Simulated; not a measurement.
**The (21-32) surface of hcp Os in its 1x1 cell, outermost plane spacing 0.28 Å in the ideal cut**

Method: PBE (plane waves to 420 eV, PAW).

Slab: 26 atoms, 10.3 Å thick at the start (thin: gaps and levels are the slab's own); k 8x6x1, smearing 0.1 eV, dipole-corrected; all atoms relaxed; held to the start's symmetry, so lower structures may exist; no spin, no spin-orbit, no U.

```yaml
surface energy (mean of both faces): 242 meV/Å²
surface_energy_before_relaxation: 4.11 J/m²
work_function_of_the_top_face: 4.85 eV
energy_released_by_relaxation: 0.98 eV
cost: around 50 core-minutes (rough)
```
